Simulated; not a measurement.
The reference is ZnS in the zinc blende structure (space group F-43m, No. 216; a = 5.443 Å). Axes: x, y, z lie along the cube axes.

It is then changed as follows: tensile biaxial strain of 1.15 % in the plane normal to [111], as in epitaxy on a mismatched substrate; the out-of-plane cell vector and the atoms relax.

All numbers come from PBE, no spin-orbit coupling, earlier PAW set.

**Question.** Give the band edges at the high-symmetry points of the new zone, measured from its valence-band maximum.

**Answer.** 
| point | valence edge (eV) | conduction edge (eV) |
|---|---|---|
| Γ | 0.00 | 1.88 |
| T | -0.93 | 3.04 |
| H₂ | -2.62 | 5.59 |
| H₀ | -2.62 | 5.59 |
| L | -0.81 | 3.21 |
| S₀ | -1.71 | 4.17 |
| S₂ | -1.71 | 4.17 |
| F | -2.08 | 3.42 |

The gap is 1.88 eV, direct at Γ.

Stability against distortions was not tested. k-point labels follow each cell's own Brillouin zone.
